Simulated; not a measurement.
# Cd on the Al site (Cd_Al) (metastable zinc-blende AlN host)

All values below come from PBE, PAW (plane waves to 420 eV). Cell: 64 sites, 2×2×2; final energies on a 2×2×2 shifted mesh. Site at the start: the Al site. Energies of charged states are corrected for periodic images (point charge plus alignment at distant sites). Dielectric constants: PBE linear response of the host. Host gap at this level: 3.31 eV. A cell of this size leaves errors of a few tenths of an eV. PBE underestimates the host's gap, which shifts levels and can delocalise carriers. Spin–orbit coupling is left out. Each charge was run from one start only. Charge +1 was run without spin polarisation, so a triplet with its two holes' spins parallel was not tried and may lie lower.

| charge | moment (μB) | largest move off a lattice site (Å) | image correction with alignment (eV) |
|---|---|---|---|
| +1† | not spin-polarised | 0.26 | 0.48 |
| 0† | 1.0 | 0.26 | 0.00 |
| −1 | not spin-polarised | 0.26 | -0.09 |

† Not settled in this cell, so no level is given: charge +1: a level filled in part, carriers not clearly localised, level within 0.1 eV of a band edge or past it; charge 0: a level filled in part.

Flagged in the runs: a doubtful potential alignment.
